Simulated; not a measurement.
For rutile RuO2, PBE (plane waves, PAW) gives:

| Property | Value |
|---|---|
| equilibrium lattice constant a | 4.523 Å |
| c axis length | 3.119 Å |
| bulk modulus | 251 GPa |
| cohesive energy | 5.36 eV/atom |
| magnetic moment per Ru (separate run with antiferromagnetic order allowed) | 0.00 μB |

All rows but the moment are for the non-magnetic state.

Task: What does r²SCAN (PAW) give for the same quantities?

Result: 
- lattice constant a: 4.480 Å (shrinks by 1.0 %)
- lattice parameter c: 3.107 Å (shrinks by 0.4 %)
- bulk modulus: 280 GPa (grows by 12 %)
- cohesive energy: 5.18 eV/atom (falls by 0.18 eV/atom)
- magnetic moment per Ru: 0.76 μB (grows by 0.76 μB), in a separate antiferromagnetic run that relaxes to a = 4.498 Å and c = 3.110 Å; the other values are for the non-magnetic state

For comparison: lattice constant a 4.497 Å (measured, room temperature, not corrected to a static lattice; as tabulated in Hiroi (2015), arXiv:1503.02262); lattice parameter c 3.105 Å (measured, room temperature, no zero-point or thermal correction; as tabulated in Hiroi (2015), arXiv:1503.02262); bulk modulus 270 GPa (measured, room temperature, no zero-point or thermal correction; as tabulated in LI and ZENG (2008), arXiv:0807.3251).

Changes are worked out from the printed values.

Unless a cell is named, each level is at its own relaxed cell (non-magnetic: PBE 10.64, r²SCAN 10.39 Å³/atom).

The program's density-functional and Hartree–Fock values are scalar-relativistic unless marked +SOC, with PAW data made under PBE.
